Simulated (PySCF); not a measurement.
PySCF 2.14.0, PBE/def2-svp, df: Sn(Me)2(SMe)2 (C[S][Sn]([CH3])([CH3])[S]C), 19 atoms. The geometry is a generated start, not checked to be a minimum at this level.

task: energy
method: pbe
basis: def2-svp
two-electron scheme: density fitting
mol.max_memory: 3000 MB
mf.max_cycle: 100
mf.init_guess: minao (default)
mf.DIIS: CDIIS (default)
mf.diis_space: 8 (default)
mf.conv_tol: 1e-09 (default)
mf.grids.level: 3 (default)
effective core potentials: those of the basis set, past Kr
basis functions: 178
grid points: 233888

```xyz
19

C      2.3810     1.6991     0.0352
S      0.5913     1.9365     0.2448
Sn    -0.1868    -0.4016     0.3424
C      0.8461    -1.5116     1.9654
C      0.1920    -1.2355    -1.6946
S     -2.5842    -0.3791     0.7988
C     -3.2001     0.8379    -0.4055
H      2.7564     2.6199    -0.3987
H      2.5798     0.8733    -0.6371
H      2.8410     1.5272     1.0043
H      1.9125    -1.3231     1.9056
H      0.6562    -2.5729     1.8587
H      0.4682    -1.1720     2.9231
H     -0.1359    -0.5164    -2.4415
H     -0.3625    -2.1580    -1.8101
H      1.2512    -1.4314    -1.8218
H     -4.2150     1.0709    -0.0975
H     -2.5902     1.7340    -0.3724
H     -3.2011     0.4028    -1.3992
```

One run each on 2 threads, 1 BLAS thread. Values of level_shift (Hartree) tried: 0 (default), 0.1, 0.3, 1.

Problem. How does the count of Fock builds change with level_shift (Hartree), and where is it least?

Solution. Fewest Fock builds: 0.1 with 16. The count rises to 39 at 1. All converge to one solution.

```json
[
 {"level_shift (Hartree)": "0 (default)", "Fock builds": "18", "end": "same solution"},
 {"level_shift (Hartree)": "0.1", "Fock builds": "16", "end": "same solution"},
 {"level_shift (Hartree)": "0.3", "Fock builds": "18", "end": "same solution"},
 {"level_shift (Hartree)": "1", "Fock builds": "39", "end": "same solution"}
]
```
